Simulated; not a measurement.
A user runs the unnamed code on SiNi2 (Pnma, 12 atoms in the cell) and asks whether the run is sound. The aim is a self-consistent single point with DFT, PBEsol, plane waves, PAW files made with PBE.

Cell that was meant: a = 4.8499 Å, b = 3.6382 Å, c = 6.8900 Å, α = 90.00°, β = 90.00°, γ = 90.00°.

Part of the input:

Unnamed-code input:
```yaml
  pseudopotentials: { paw: { folder: ./paw }, kind: paw }
scf:
  occupations: { method: methfessel_paxton, width: 0.1 eV }
  convergence: { dr2_threshold: 1.0e-01 eV }
output:
  forces: true
  eigenvalues: true
```

Log, with long lists cut:

```
   [... lines left out ...]
PAW frozen core: Ni, regenerated for the run's functional, and the local potential with it
Initial density: superposition of atomic densities (chi_scale 0.1, normalization cell, long waves kept (reshape's long-wave potential 0.00 eV rms))
Initial wavefunctions: pseudopotential atomic-orbital guess
Eigensolver: davidson
Functional: x = pbesol(κ = 0.804, μ = 0.12345679012345678), c = pbesol(β = 0.046)
SCF iter   1: F=—  HF=-48934.359028 eV  |F-HF|=—  |Δ(HF+E_count)|=         —  Δρ=5.28e-2  dr2=3.86e0  ethr=3.10e-3  ⟨swp⟩=5.4  Hψ=16485  notcnv=0  defer=78
all-band conjugate gradients solve this SCF's bands
preconditioner: auto → Kerker (q_TF=auto, 2.856 Å⁻¹)
SCF iter   2: F=—  HF=-48933.608459 eV  |F-HF|=—  |Δ(HF+E_count)|=   7.51e-1  S|Δr|=    0.00e0  Δρ=2.75e-2  dr2=1.31e0  ethr=2.42e-3  ⟨swp⟩=2.1  Hψ=5655  notcnv=0  defer=422
SCF iter   3: F=—  HF=-48933.167605 eV  |F-HF|=—  |Δ(HF+E_count)|=   4.41e-1  S|Δr|=    0.00e0  Δρ=1.61e-2  dr2=3.04e-1  ethr=8.20e-4  ⟨swp⟩=2.9  Hψ=6946  notcnv=0  defer=422
SCF iter   4: F=-48933.099048 eV  HF=-48933.098401 eV  |F-HF|=6.47e-4  |Δ(HF+E_count)|=   6.92e-2  S|Δr|=    0.00e0  Δρ=2.14e-3  dr2=3.08e-3  ethr=6.25e-5  ⟨swp⟩=8.9  Hψ=34519  notcnv=0
solved again in the potential of the output density, not every published eigenvalue holds within its bar: 1341 eigenvalues moved, the lowest at band 0 …
SCF 1 converged in 4 iterations: F = -48933.099048 eV  dr2 = 3.08e-3
Stability not checked (fill_not_monotonic)
Free energy (F): -48933.099048 eV
Internal energy: -48933.095214 eV  (E = F + TS)
E sigma→0 (E₀):  -48933.098089 eV
Entropy (-TS):   -0.003833 eV (-0.319 meV/atom)
Fermi energy:    18.579072 eV
--- Forces (eV/Å), atoms counted from 1 ---
  atom   1  Si     0.08011284     0.00000000    -0.00470395
  atom   2  Si    -0.08011284     0.00000000     0.00470395
  atom   3  Si    -0.08011284    -0.00000000    -0.00470395
   [... lines left out ...]
  atom  12  Ni    -0.00804126     0.00000000     0.00144626
--- Stress (GPa, compression-positive) ---
       10.712955       0.000000       0.000000
        0.000000      12.834368       0.000000
        0.000000       0.000000      12.138173
  P = ⅓ Tr σ = 11.8952 GPa (118.952 kbar)
  The stress holds the Pulay correction. Without it, at fixed plane waves, as pw.x and ABINIT print it: P = 11.8325 GPa
```

Question: Is anything amiss in this input, and did it matter?

Answer: The results are close to the sound ones and would serve for rough work. The doubtful point is a convergence threshold that is too loose. A loop that stops early leaves an energy error of second order in the density error, but errors of first order in forces and stress. The run converged in 4 iterations without an error; against the sound input the free energy stays essentially unchanged (within 1 meV/atom), the pressure goes from 12.05 to 11.90 GPa and the largest force goes from 0.113 to 0.126 eV/Å.

The sound input it was made from differs as follows (other fixes are possible):
```diff
-  convergence: { dr2_threshold: 1.0e-01 eV }
```

With that input, the run converged in 9 iterations: free energy E − TS (on the zero of these files) -48933.0999 eV; Fermi level (on the code's own zero) 18.58 eV; pressure 12.05 GPa; largest force (vector length) 0.113 eV/Å (DFT, PBEsol, plane waves, PAW files made with PBE).

On the sound input: the starting cell comes from a database of computed structures (which also holds hypothetical and non-ambient phases and stackings), without a prior relaxation at this level. Its lattice was rescaled by a random factor within 2.5 % of one. Spin polarisation is off. With a pressure of about 12 GPa the cell is away from its equilibrium volume at this level. The unnamed code's pressure includes its estimate of the finite-basis (Pulay) stress.
